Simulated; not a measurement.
Unnamed-code run on the (001) slab of CdF2 (cut from a parent of space group no. 225; 12 atoms in the cell): self-consistent single point

Level of theory: LDA (PW92), PAW files made with PBE (plane waves; the unnamed code).

Input as run:

Unnamed-code input:
```yaml
crystal:
  lattice:
    - [3.844700, 0.000000, 0.000000]
    - [-3.844700, 3.844700, 0.000000]
    - [0.000000, 0.000000, 25.451800]
  atoms:
    - { symbol: Cd, position_ang: [0.000000, 0.000000, 12.050689] }
    - { symbol: Cd, position_ang: [1.922350, 1.922350, 9.350202] }
    - { symbol: Cd, position_ang: [0.000000, 0.000000, 17.451790] }
    - { symbol: Cd, position_ang: [1.922350, 1.922350, 14.751303] }
    - { symbol: F, position_ang: [1.922350, 0.000000, 10.700497] }
    - { symbol: F, position_ang: [0.000000, 1.922350, 10.700497] }
    - { symbol: F, position_ang: [0.000000, 1.922350, 8.000010] }
    - { symbol: F, position_ang: [1.922350, 0.000000, 8.000010] }
    - { symbol: F, position_ang: [1.922350, 0.000000, 16.101496] }
    - { symbol: F, position_ang: [0.000000, 1.922350, 16.101496] }
    - { symbol: F, position_ang: [0.000000, 1.922350, 13.401009] }
    - { symbol: F, position_ang: [1.922350, 0.000000, 13.401009] }
basis:
  ecutwfc: 420.0
kpoints:
  mp_grid: { grid: [5, 5, 1] }
hamiltonian:
  xc: lda
  pseudopotentials: { paw: { folder: ./paw }, kind: paw }
scf:
  occupations: { method: cold, width: 0.136 }
output:
  forces: true
  eigenvalues: true
  stress: true
```

The program printed (abridged):

```
WARN dft: RAYON_NUM_THREADS=1 ignored (pool sized by the plan → 1); use --threads N
Pseudopotentials: kind: paw
Pseudopotential: Cd, paw, valence charge 20
Pseudopotential: F, paw, valence charge 7
Crystal: 12 atoms, lattice volume = 376.221 Å³
Basis set: ecut = 420 eV, 7397 PW (Γ)
Bands: 82, of which v1, the nominal top of the filled ones, is band 68 counted from 1 (67 counted from 0)
Symmetry: 8 space group operations
Space group: P4mm (ITA 99), of the structure as read, at distance tolerance 7.2e-5 Å
k-points: 6 of 25
PAW frozen core: Cd, regenerated for the run's functional, and the local potential with it
PAW frozen core: F, regenerated for the run's functional, and the local potential with it
Initial density: superposition of atomic densities (neutral atoms: chi_scale 0, normalization atom)
Initial wavefunctions: pseudopotential atomic-orbital guess
Eigensolver: davidson
Functional: x = slater, c = lda
SCF iter   1: F=—  HF=-38829.579963 eV  |F-HF|=—  |Δ(HF+E_count)|=         —  Δρ=7.31e-2  dr2=5.35e1  ethr=3.10e-3  ⟨swp⟩=6.7  Hψ=1938  notcnv=0  defer=9
all-band conjugate gradients solve this SCF's bands
preconditioner: auto → Resta (q_TF=auto, 2.303 Å⁻¹)
SCF iter   2: F=—  HF=-38856.555286 eV  |F-HF|=—  |Δ(HF+E_count)|=    2.70e1  S|Δr|=    0.00e0  Δρ=2.70e-1  dr2=2.64e3  ethr=3.10e-3  ⟨swp⟩=5.5  Hψ=1196  notcnv=0  defer=45  recentre
preconditioner: auto → LDOS
SCF iter   3: F=—  HF=-38827.108546 eV  |F-HF|=—  |Δ(HF+E_count)|=    2.94e1  S|Δr|=    0.00e0  Δρ=5.87e-2  dr2=4.61e1  ethr=3.10e-3  ⟨swp⟩=3.5  Hψ=1046  notcnv=0  defer=33
SCF iter   4: F=—  HF=-38823.244723 eV  |F-HF|=—  |Δ(HF+E_count)|=    3.86e0  S|Δr|=    0.00e0  Δρ=4.11e-2  dr2=3.58e1  ethr=3.10e-3  ⟨swp⟩=2.2  Hψ=693  notcnv=0  defer=53
SCF iter   5: F=—  HF=-38819.778597 eV  |F-HF|=—  |Δ(HF+E_count)|=    3.47e0  S|Δr|=    0.00e0  Δρ=1.36e-2  dr2=5.22e-1  ethr=3.10e-3  ⟨swp⟩=3.0  Hψ=761  notcnv=0  defer=41
SCF iter   6: F=—  HF=-38819.660061 eV  |F-HF|=—  |Δ(HF+E_count)|=   1.19e-1  S|Δr|=    0.00e0  Δρ=7.19e-3  dr2=3.76e-1  ethr=3.84e-4  ⟨swp⟩=2.3  Hψ=773  notcnv=0  defer=42
SCF iter   7: F=—  HF=-38819.631179 eV  |F-HF|=—  |Δ(HF+E_count)|=   2.89e-2  S|Δr|=    0.00e0  Δρ=4.25e-3  dr2=1.95e-1  ethr=2.76e-4  ⟨swp⟩=1.5  Hψ=573  notcnv=0  defer=44
SCF iter   8: F=—  HF=-38819.625451 eV  |F-HF|=—  |Δ(HF+E_count)|=   5.73e-3  S|Δr|=    0.00e0  Δρ=1.55e-3  dr2=3.31e-2  ethr=1.43e-4  ⟨swp⟩=1.0  Hψ=448  notcnv=0  defer=44
SCF iter   9: F=—  HF=-38819.624705 eV  |F-HF|=—  |Δ(HF+E_count)|=   7.47e-4  S|Δr|=    0.00e0  Δρ=5.24e-4  dr2=3.05e-3  ethr=2.44e-5  ⟨swp⟩=1.8  Hψ=483  notcnv=0  defer=44
SCF iter  10: F=—  HF=-38819.624779 eV  |F-HF|=—  |Δ(HF+E_count)|=   7.40e-5  S|Δr|=    0.00e0  Δρ=1.06e-3  dr2=2.52e-2  ethr=2.24e-6  ⟨swp⟩=2.0  Hψ=700  notcnv=0  defer=44
SCF iter  11: F=—  HF=-38819.624523 eV  |F-HF|=—  |Δ(HF+E_count)|=   2.56e-4  S|Δr|=    0.00e0  Δρ=3.50e-4  dr2=1.78e-3  ethr=2.24e-6  ⟨swp⟩=1.0  Hψ=531  notcnv=0  defer=44
SCF iter  12: F=—  HF=-38819.624477 eV  |F-HF|=—  |Δ(HF+E_count)|=   4.58e-5  S|Δr|=    0.00e0  Δρ=4.16e-4  dr2=8.16e-3  ethr=1.31e-6  ⟨swp⟩=1.5  Hψ=475  notcnv=0  defer=44  recentre
SCF iter  13: F=—  HF=-38819.624403 eV  |F-HF|=—  |Δ(HF+E_count)|=   7.38e-5  S|Δr|=    0.00e0  Δρ=1.53e-4  dr2=1.45e-4  ethr=1.31e-6  ⟨swp⟩=1.0  Hψ=448  notcnv=0  defer=44
SCF iter  14: F=—  HF=-38819.624320 eV  |F-HF|=—  |Δ(HF+E_count)|=   8.27e-5  S|Δr|=    0.00e0  Δρ=1.13e-4  dr2=5.78e-5  ethr=1.07e-7  ⟨swp⟩=2.0  Hψ=525  notcnv=0  defer=44
SCF iter  15: F=—  HF=-38819.624602 eV  |F-HF|=—  |Δ(HF+E_count)|=   2.82e-4  S|Δr|=    0.00e0  Δρ=3.39e-5  dr2=1.65e-5  ethr=4.25e-8  ⟨swp⟩=2.0  Hψ=633  notcnv=0  defer=44
SCF iter  16: F=—  HF=-38819.624602 eV  |F-HF|=—  |Δ(HF+E_count)|=   1.07e-7  S|Δr|=    0.00e0  Δρ=1.44e-5  dr2=2.13e-6  ethr=1.22e-8  ⟨swp⟩=2.2  Hψ=600  notcnv=0  defer=44
SCF iter  17: F=—  HF=-38819.624602 eV  |F-HF|=—  |Δ(HF+E_count)|=   2.83e-7  S|Δr|=    0.00e0  Δρ=9.30e-6  dr2=3.70e-7  ethr=1.56e-9  ⟨swp⟩=2.2  Hψ=621  notcnv=0  defer=44
SCF iter  18: F=-38819.624603 eV  HF=-38819.624603 eV  |F-HF|=1.66e-8  |Δ(HF+E_count)|=   1.54e-7  S|Δr|=    0.00e0  Δρ=4.82e-6  dr2=5.76e-8  ethr=7.35e-11  ⟨swp⟩=17.7  Hψ=3024  notcnv=0
SCF 1 converged in 18 iterations: F = -38819.624603 eV  dr2 = 5.76e-8
SCF converged after 18 iterations
Stability not checked (fill_not_monotonic)
Free energy (F): -38819.624603 eV
Harris-Foulkes:  -38819.624603 eV  (|F-HF|=1.66e-8)
Internal energy: -38819.624705 eV  (E = F + TS)
E sigma→0 (E₀):  -38819.624637 eV
Entropy (-TS):   0.000103 eV (0.009 meV/atom)
Fermi energy:    -1.293458 eV
Step filling:    the computed levels leave a gap of 0.0000 eV = 0.0 smearing widths
--- Per-component energies (eV) ---
  E_band       = -3163.298720
  E_kinetic    = 3318.153452
  E_local      = -177498.108668  (includes V_loc(G=0)·N_el)
  E_nonlocal   = 1235.178624
  E_hartree    = 87083.009387
  E_xc         = -1213.319832
  E_vxc        = -1549.333427  (∫ρ·V_xc dr)
  E_paw        = -17393.486243  (= ΣΔE_a)
  E_vpaw       = -2835.226236  (= ΣTr[D̂ρ^β])
  E_aug_tail   = 0.007466  (compensation charges beyond the density's cutoff)
  E_ewald      = 65644.968817
  E_core_change = 3.972291  (= ΣΔE_core)
  E_smearing   = 0.000103  (= −TS)
  E_closure    = -0.000000  (closes the sum)
  Σ components = -38819.624603   (vs F -38819.624603, Δ=0.00e0)
--- Forces (eV/Å), atoms counted from 1 ---
  atom   1  Cd    -0.00000000    -0.00000000    -1.00232544
  atom   2  Cd    -0.00000000     0.00000000    -1.35549247
  atom   3  Cd    -0.00000000    -0.00000000    -1.38531781
  atom   4  Cd    -0.00000000     0.00000000    -1.06264111
  atom   5  F      0.00000000    -0.00000000     0.50149998
  atom   6  F      0.00000000    -0.00000000     0.50149998
  atom   7  F      0.00000000     0.00000000     0.75267595
  atom   8  F      0.00000000     0.00000000     0.75267595
  atom   9  F      0.00000000    -0.00000000     0.64712414
  atom  10  F      0.00000000    -0.00000000     0.64712414
  atom  11  F      0.00000000     0.00000000     0.50143159
  atom  12  F      0.00000000     0.00000000     0.50143159
  max |Σ_I F_I| component: 3.14e-4 eV/Å
--- Stress (GPa, compression-positive) ---
       -3.754940      -0.000000      -0.000000
       -0.000000      -3.754940      -0.000000
       -0.000000      -0.000000      -3.310554
  P = ⅓ Tr σ = -3.6068 GPa (-36.068 kbar)
  The stress holds the Pulay correction. Without it, at fixed plane waves, as pw.x and ABINIT print it: P = -3.8499 GPa
--- Band table (eV; the first three rows and the last of 6) ---
  k-point 0: bands = ["-103.1302", "-101.7355", "-100.6096", "-99.6474", "-64.2848", "-64.2756", "-64.2756", "-62.9063", "-62.9045", "-62.9045", "-61.7824", "-61.7784", "-61.7784", "-60.8161", "-60.8161", "-60.8034", "-24.3520", "-23.6696", [...]
  k-point 1: bands = ["-103.1302", "-101.7354", "-100.6096", "-99.6474", "-64.2847", "-64.2760", "-64.2756", "-62.9062", "-62.9049", "-62.9045", "-61.7824", "-61.7788", "-61.7784", "-60.8165", "-60.8161", "-60.8033", "-24.2839", "-23.7315", [...]
  k-point 2: bands = ["-103.1301", "-101.7354", "-100.6096", "-99.6474", "-64.2847", "-64.2765", "-64.2756", "-62.9062", "-62.9055", "-62.9044", "-61.7823", "-61.7795", "-61.7784", "-60.8171", "-60.8160", "-60.8032", "-24.1086", "-23.8974", [...]
  k-point 5: bands = ["-103.1301", "-101.7354", "-100.6096", "-99.6474", "-64.2846", "-64.2765", "-64.2765", "-62.9061", "-62.9055", "-62.9055", "-61.7822", "-61.7794", "-61.7794", "-60.8171", "-60.8171", "-60.8031", "-24.0143", "-23.9487", [...]
```

The run converged in 18 iterations.

The starting cell comes from a database of computed structures (which also holds hypothetical and non-ambient phases and stackings), without a prior relaxation at this level. The slab is cut from that crystal, and its faces are unrelaxed. Its lattice was rescaled in the plane by a random factor within 2.5 % of one. Spin polarisation is off, though cut faces can carry moments; the slab shows no gap. The two faces of this cut differ, and no dipole correction was used. Forces in this geometry exceed 1 eV/Å.
